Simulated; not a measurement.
A self-consistent single point of a (100) slab of Li3N (cut from a parent of space group no. 191; 12 atoms in the cell) with the unnamed code.

Level of theory: PBE (plane waves, PAW; the unnamed code).

```yaml
crystal:
  lattice:
    - [3.63175, 0.00000, 0.00000]
    - [0.00000, 3.85065, 0.00000]
    - [0.00000, 0.00000, 22.38711]
  atoms:
    - { symbol: Li, position: [0.00000, 0.00000, 0.31268] }
    - { symbol: Li, position: [0.00000, 0.00000, 0.40634] }
    - { symbol: Li, position: [0.50000, 0.50000, 0.35951] }
    - { symbol: N, position: [0.50000, 0.00000, 0.35951] }
    - { symbol: Li, position: [0.50000, 0.00000, 0.45317] }
    - { symbol: Li, position: [0.50000, 0.00000, 0.54683] }
    - { symbol: Li, position: [0.00000, 0.50000, 0.50000] }
    - { symbol: N, position: [0.00000, 0.00000, 0.50000] }
    - { symbol: Li, position: [0.00000, 0.00000, 0.59366] }
    - { symbol: Li, position: [0.00000, 0.00000, 0.68732] }
    - { symbol: Li, position: [0.50000, 0.50000, 0.64049] }
    - { symbol: N, position: [0.50000, 0.00000, 0.64049] }
```

Reference input (self-consistent single point, DFT, PBE, plane waves, default PAW files): basis.ecutwfc = 420 eV; kpoints.mp_grid.grid = 6 6 1; hamiltonian.xc = pbe; hamiltonian.pseudopotentials = {kind: paw} (the program's default PAW files); scf.occupations.method = fermi_dirac; scf.occupations.width = 0.01 eV. This run's input differs from it in these lines:

Unnamed-code input:
```diff
@@ -22,3 +22,3 @@
 kpoints:
-  mp_grid: { grid: [6, 6, 1] }
+  mp_grid: { grid: [8, 7, 1] }
 hamiltonian:
```

Output, abridged:

```
SCF iter   1: F=—  HF=-2997.838462 eV  |F-HF|=—  |Δ(HF+E_count)|=         —  Δρ=1.89e-3  dr2=1.17e-2  ethr=1.77e-3  ⟨swp⟩=7.5  Hψ=3417  notcnv=0  defer=7
all-band conjugate gradients solve this SCF's bands
preconditioner: auto → Resta (q_TF=auto, 1.952 Å⁻¹)
SCF iter   2: F=—  HF=-2997.839761 eV  |F-HF|=—  |Δ(HF+E_count)|=   1.30e-3  Δρ=1.41e-3  dr2=5.91e-3  ethr=2.79e-5  ⟨swp⟩=2.7  Hψ=1223  notcnv=0  defer=106
   [... lines left out ...]
SCF iter   5: F=—  HF=-2997.840196 eV  |F-HF|=—  |Δ(HF+E_count)|=   5.74e-5  Δρ=5.77e-5  dr2=1.90e-5  ethr=3.48e-7  ⟨swp⟩=2.8  Hψ=947  notcnv=0  defer=106
SCF iter   6: F=—  HF=-2997.839900 eV  |F-HF|=—  |Δ(HF+E_count)|=   2.96e-4  Δρ=2.78e-5  dr2=5.32e-6  ethr=4.51e-8  ⟨swp⟩=2.4  Hψ=1021  notcnv=0  defer=106
SCF iter   7: F=—  HF=-2997.839903 eV  |F-HF|=—  |Δ(HF+E_count)|=   3.10e-6  Δρ=1.22e-5  dr2=6.74e-7  ethr=1.27e-8  ⟨swp⟩=2.0  Hψ=828  notcnv=0  defer=106
SCF iter   8: F=-2997.839904 eV  HF=-2997.839904 eV  |F-HF|=1.84e-8  |Δ(HF+E_count)|=   3.67e-7  Δρ=2.67e-6  dr2=2.68e-8  ethr=2.38e-10  ⟨swp⟩=11.3  Hψ=3418  notcnv=0
SCF 1 converged in 8 iterations: F = -2997.839904 eV  dr2 = 2.68e-8
Free energy (F): -2997.839904 eV
Internal energy: -2997.839904 eV  (E = F + TS)
E sigma→0 (E₀):  -2997.839904 eV
Fermi energy:    -0.163816 eV
--- Forces (eV/Å), atoms counted from 1 ---
  atom   1  Li    -0.00000000    -0.00000000     0.01628120
  atom   2  Li    -0.00000000     0.00000000     0.02519345
  atom   3  Li    -0.00000000     0.00000000    -0.15537788
  atom   4  N     -0.00000000     0.00000000     0.08613092
  atom   5  Li     0.00000000     0.00000000     0.03187529
  atom   6  Li    -0.00000000    -0.00000000    -0.03187529
  atom   7  Li     0.00000000     0.00000000     0.00000000
  atom   8  N      0.00000000     0.00000000     0.00000000
  atom   9  Li     0.00000000    -0.00000000    -0.02519345
   [... lines left out ...]
  atom  12  N      0.00000000    -0.00000000    -0.08613092
--- Stress (GPa, compression-positive) ---
       -2.314136       0.000000      -0.000000
        0.000000       0.077773       0.000000
       -0.000000       0.000000       0.064888
  P = ⅓ Tr σ = -0.7238 GPa (-7.238 kbar)
  The stress holds the Pulay correction. Without it, at fixed plane waves, as pw.x and ABINIT print it: P = -0.8090 GPa
```

The run converged in 8 iterations. Against the reference run the free energy is nearly the same (within 1 meV/atom), the largest force stays at 0.155 eV/Å and the gap on the mesh goes from 0.934 to 0.946 eV.

The starting cell has typed, rounded lattice constants, without a prior relaxation at this level. The slab is cut from that crystal, and its faces are unrelaxed. Its lattice was rescaled by up to half a per cent. Spin polarisation is off, though cut faces can carry moments; a gap of a slab can lie between surface states.
